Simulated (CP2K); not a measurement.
A relaxation of the atoms of Sr₃Ag (P1, 4 atoms in the cell) with CP2K.

Method: LDA (Pade form), GPW, DZVP-MOLOPT-SR-GTH basis, GTH-PADE potentials (GTH_POTENTIALS) (CP2K 2026.2).

The change in words: atoms moved at random; EPS_SCF: 1e-06 → 0.001; EXTRAPOLATION: default → USE_GUESS; MAX_FORCE: default → 0.00058; RMS_FORCE: default → 0.00039. Reference geometry:
```xyz
4
Lattice="5.4909 0.0000 0.0000 0.0000 5.4909 0.0000 0.0000 0.0000 5.4909" Properties=species:S:1:pos:R:3 pbc="T T T"
Sr     0.0000     2.7454     2.7454
Sr     2.7454     0.0000     2.7454
Sr     2.7454     2.7454     0.0000
Ag     0.0000     0.0000     0.0000
```

Reference input (self-consistent single point, DFT LDA (Pade form), GPW, DZVP-MOLOPT-SR-GTH basis, GTH-PADE potentials (GTH_POTENTIALS)): CUTOFF = 500 Ry; REL_CUTOFF = 50 Ry; SMEAR/METHOD = MARZARI_VANDERBILT; SIGMA = 0.1 eV; KPOINTS/SCHEME = MONKHORST-PACK 5 5 5; XC_FUNCTIONAL = PADE; Sr/BASIS_SET = DZVP-MOLOPT-SR-GTH; Sr/POTENTIAL = GTH-PADE-q10; Ag/BASIS_SET = DZVP-MOLOPT-SR-GTH; Ag/POTENTIAL = GTH-PADE-q11; METHOD = GPW; EPS_DEFAULT = 1e-11. This run's input differs from it in these lines:

```diff
@@ -2,3 +2,3 @@
   PROJECT scf
-  RUN_TYPE ENERGY_FORCE
+  RUN_TYPE GEO_OPT
   PRINT_LEVEL MEDIUM
@@ -14,2 +14,3 @@
       EPS_DEFAULT 1E-11
+      EXTRAPOLATION USE_GUESS
     &END QS
@@ -22,3 +23,3 @@
       SCF_GUESS ATOMIC
-      EPS_SCF 1E-6
+      EPS_SCF 0.001
       MAX_SCF 100
@@ -68,6 +69,6 @@
       SCALED
-      Sr       0.00000000     0.50000000     0.50000000
-      Sr       0.50000000     0.00000000     0.50000000
-      Sr       0.50000000     0.50000000     0.00000000
-      Ag       0.00000000     0.00000000     0.00000000
+      Sr       0.00750200     0.50151500     0.49875400
+      Sr       0.50452300     0.00637000     0.50570400
+      Sr       0.48991100     0.49152000    -0.01002900
+      Ag      -0.00193600     0.00059500     0.00557200
     &END COORD
@@ -89,2 +90,18 @@
 &END FORCE_EVAL
+&MOTION
+  &GEO_OPT
+    OPTIMIZER BFGS
+    MAX_ITER 60
+    MAX_FORCE 6E-4
+    RMS_FORCE 4E-4
+  &END GEO_OPT
+  &PRINT
+    &CELL ON
+    &END CELL
+    &RESTART OFF
+    &END RESTART
+    &RESTART_HISTORY OFF
+    &END RESTART_HISTORY
+  &END PRINT
+&END MOTION
```

The program printed (abridged):

```
 SCF WAVEFUNCTION OPTIMIZATION

  Step     Update method      Time    Convergence         Total energy    Change
     1 NoMix/Diag. 0.20E+00      -     1.52550645      -129.5214997674 -1.30E+02
     2 Broy./Diag. 0.20E+00      -     0.08264404      -130.2782696594 -7.57E-01
     3 Broy./Diag. 0.20E+00      -     0.07397258      -129.6548414631  6.23E-01
     4 Broy./Diag. 0.20E+00      -     0.04821345      -129.1694957609  4.85E-01
     5 Broy./Diag. 0.20E+00      -     0.01377253      -129.0702393974  9.93E-02
     6 Broy./Diag. 0.20E+00      -     0.00477871      -129.1425636003 -7.23E-02
     7 Broy./Diag. 0.20E+00      -     0.00415181      -129.1609964797 -1.84E-02
     8 Broy./Diag. 0.20E+00      -     0.00032736      -129.1465051553  1.45E-02
  *** SCF run converged in     8 steps ***

  Overlap energy of the core charge distribution:               0.00000000000000
  Self energy of the core charge distribution:               -236.19252521769013
  Core Hamiltonian energy:                                     58.18912078790404
  Hartree energy:                                              67.23422087711661
  Exchange-correlation energy:                                -18.37698234284726
  Smearing free energy correction:                             -0.00033926086425
  Fermi energy:                                                 0.17627344324899

  Total energy:                                              -129.14650515527924

                     Mulliken Population Analysis

 #  Atom  Element  Kind  Atomic population                           Net charge
   [... lines left out ...]
  Fermi energy:                                                 0.17630337947459
  Total energy:                                              -129.14717435113181
  Fermi energy:                                                 0.17650430618536
  Total energy:                                              -129.14295840176132
 ***                    GEOMETRY OPTIMIZATION COMPLETED                      ***
  Fermi energy:                                                 0.17650430618536
  Total energy:                                              -129.14295840176132
   [... lines left out ...]
       2     Sr       1          9.822323                              0.177677
       3     Sr       1          9.851498                              0.148502
       4     Ag       2         11.504206                             -0.504206
 # Total charge                             41.000000                 -0.000000

 ENERGY| Total FORCE_EVAL ( QS ) energy [hartree]           -129.142958401761319
```

The relaxation met its force limits, but EPS_SCF = 0.001 is too loose for a reliable energy: in the last SCF cycle the final step still changed it by 0.008 hartree. The free energy below is therefore not converged, and the forces and pressure are rough too, so the end point is not shown to be a true minimum. 

Summary of the result:
| Property | Result |
|---|---|
| Free energy E − TS | -3514.1589 eV |
| Fermi level (on the code's own zero) | 4.80 eV |
| Pressure | -1.42 GPa |
| Largest force (vector length) | 0.003 eV/Å |
| Relaxation steps | 25 |

The starting cell comes from a database of computed structures (which also holds hypothetical and non-ambient phases and stackings), without a prior relaxation at this level. For this run, on top of that: atoms moved at random. Values carry the incompleteness of an atom-centred basis.

Cost on one core of a shared machine: roughly 4 min.
